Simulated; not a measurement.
**PbTe: response to strain**

Consider PbTe in the rock salt structure (space group Fm-3m, No. 225; a = 6.5697 Å). Axes: x, y, z lie along the cube axes.

Strains are applied to the cell and any free atomic positions relax; under biaxial strain the out-of-plane vector relaxes too.

Calculations: PBE, no SOC.

Candidates:
(a) tensor shear ε_xz = −0.83 %
(b) strain tensor (xx, yy, zz, yz, xz, xy) = (−0.39, +0.73, +0.42, −0.52, −2.39, +0.40) %
(c) biaxial strain −0.23 %, plane normal [111], relaxed out of plane

For the base:

| Property | Value |
|---|---|
| Band gap | 0.83 eV |

Order them by band gap, highest first.

(c) biaxial strain −0.23 %, plane normal [111], relaxed out of plane (0.80 eV), (a) tensor shear ε_xz = −0.83 % (0.75 eV), (b) strain tensor (xx, yy, zz, yz, xz, xy) = (−0.39, +0.73, +0.42, −0.52, −2.39, +0.40) % (0.56 eV)

With Pb and Te present, leaving out spin-orbit coupling can change the band edges. Whether these cells are dynamically stable was not tested.
